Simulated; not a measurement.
# Worked sum: formation energy of the neutral Al_Si in Si (diamond, Fd-3m)

Subject: the formation energy of the neutral Al_Si in Si (diamond, Fd-3m). Reaction: 215 Si (diamond) + Al (fcc) → cell A.

A: a supercell of 216 sites of Si (diamond, Fd-3m) with Al on a Si site (4 Si at 2.43 Å); an odd number of electrons; spin state with PBE: no moments.

Setting: static, neutral cells (PAW) whose structures rest at the PBE level. The program runs with its PAW set soft_1. Other levels take these structures. The lattices are those relaxed with PBE, so at other levels the solids can be strained, which adds to the spread. Larger cells are relaxed from a start prepared with the learned potential CHGNet till forces fall under 0.03 eV/Å, which some starts already meet. A dispersion term (D3(BJ), or D4 for r2SCAN) was computed beside these levels and is taken off wherever the name lacks it. Space groups of crystals are read within 0.01 Å. Mesh and cell size may move defect energies by 0.1 eV or more.

Total energies of the cells in eV, at zero smearing width. They compare only within one column; the weights balance every element.

| cell | atoms | weight | r2SCAN | r2SCAN+D4 |
|---|---|---|---|---|
| A: Si:Al_Si | 216 | +1 | -137935.60979 | -137960.86157 |
| Si (diamond) | 216 | −215/216 | -138035.19924 | -138060.47154 |
| Al (fcc) | 1 | −1 | -540.40807 | -540.52651 |

r2SCAN: (-137935.60979) − 215/216 × (-138035.19924) − (-540.40807) = 0.946 eV.

r2SCAN+D4: (-137960.86157) − 215/216 × (-138060.47154) − (-540.52651) = 0.968 eV.

What follows from the r2SCAN value: With the reservoirs of the reaction as written, and without entropy terms or charged states, the share of sites that hold the defect in equilibrium is exp(−0.95 eV/k_BT) = 1.6×10^-5 at 1000 K.
